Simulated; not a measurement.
## Sr under a change: Sr interstitial (started 3.01 Å from the nearest host atom), symmetric start

The reference is a 12-atom supercell of Sr in the fcc (Cu type) structure (space group Fm-3m, No. 225; a = 6.029 Å) at its relaxed geometry.

One thing is altered: a neutral Sr interstitial (started 3.01 Å from the nearest host atom), symmetric start, atoms relaxed at fixed cell.

Method: PBE, PAW, 420 eV (no SOC). k-mesh 5×4×5 (Γ-centred); smearing 0.05 eV (Fermi–Dirac).

| quantity | base | changed | shift |
|---|---|---|---|
| pressure | 0.0 GPa | 1.4 GPa | +1.4 GPa |
| largest displacement of a host atom from its site in the perfect cell | – | 0.40 Å | – |
| final site of the added atom | – | 8 Sr at 3.37–5.22 Å | – |

Cost of the whole job for the changed cell (relaxation, final SCF and bands): around 2.2 core-minutes (rough).

The cell is small, so the values are those of an ordered compound at a high defect concentration; dilute-limit values will differ. The defect started on the symmetric site and kept its symmetry, so it may sit on a saddle. The defect cell is not spin-polarised.
